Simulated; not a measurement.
Start of a relaxation of rock-salt PbTe (1 1 1) on zinc-blende CdTe (1 1 1) (film strained to the substrate, started from cuts of the bulks and a machine-learned relaxation; slabs Cd4Te4 and Pb3Te3, which can lie off the formulas), prepared with a machine-learned potential:

```xyz
14
Lattice="4.6810 0.0000 -0.0024 -2.3405 4.0539 -0.0063 1.3511 1.6387 27.0305" Properties=species:S:1:pos:R:3 pbc="T T T"
Cd     0.6370     2.3316     1.1258
Cd     2.9600     0.9807     5.2092
Cd     2.9593     3.6784     9.0010
Cd     0.6408     2.3534    12.7971
Te     2.9775     0.9809     2.0206
Te     2.9605     3.6847     5.9872
Te     0.6193     2.3288     9.7859
Te     2.9824     1.0037    13.6020
Pb     0.4439     4.8476    17.9281
Pb     2.7981     3.5130    21.8055
Pb     5.1260     2.1675    25.6945
Te     2.7779     3.4848    16.5816
Te     0.4553     2.1581    20.3108
Te     0.4462     4.8685    24.1240
```

Method: PBE (plane waves to 420 eV, PAW). Spin–orbit coupling is left out; the runs are not spin-polarised. Its k-point mesh 6×6×1, Fermi–Dirac width 0.05 eV.

Held fixed: cell quantities a, b, gamma; free forces relaxed under 0.04 eV/Å.

### Question
What does it relax into, and how much energy is released?

### Answer
The energy falls by 0.245 eV, and the end has space group P1.

```xyz
14
Lattice="4.6796 -0.0008 -0.1172 -2.3403 4.0540 0.0084 0.6877 1.3537 27.3660" Properties=species:S:1:pos:R:3 pbc="T T T"
Cd    -0.0676     2.6815     1.1181
Cd     2.4298     1.3740     4.9807
Cd     2.5198     4.1344     8.7752
Cd     0.2742     2.7385    12.6671
Te     2.2991     1.3427     2.0345
Te     2.4505     4.0875     5.8549
Te     0.2021     2.7931     9.7531
Te     2.6362     1.4130    13.5330
Pb     0.2493     3.9685    18.2720
Pb     2.7120     2.6617    22.2244
Pb     5.1705     1.3312    26.1718
Te     2.5551     2.5939    16.7025
Te     0.3328     1.2850    20.7455
Te     0.4446     4.0097    24.6851
```
